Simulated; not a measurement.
AgBr is modelled in the cubic space group Fm-3m (No. 225), the rock salt structure, Pearson symbol cF8. Lattice parameters: a = b = c = 5.675 Å, α = β = γ = 90.00°. Ag on 4a has 6 Br at 2.838 Å (octahedral). Br on 4b has 6 Ag at 2.838 Å (octahedral). (Neighbours: up to the widest gap in distance over summed covalent radii, below 1.35, at either atom; cation-cation and far metal-metal contacts left out.)
(The calculation used a cell of 2 atoms; values per cell refer to that cell.)

Task: Estimate the lattice thermal conductivity at 300 K as the sum of the modes' populations (phonon Boltzmann equation) and the coherences between modes, with three-phonon and isotope scattering, PBEsol (third-order constants from a 54-atom supercell out to 6.0 Å, harmonic mesh 6×6×6, k mesh 6×6×6, scattering mesh 15×15×15).

Result: κ = 0.64 W/(m K). Supercell, cutoff and meshes were set by a common rule and not converged for this crystal in particular.

The program is an electronic-structure code.
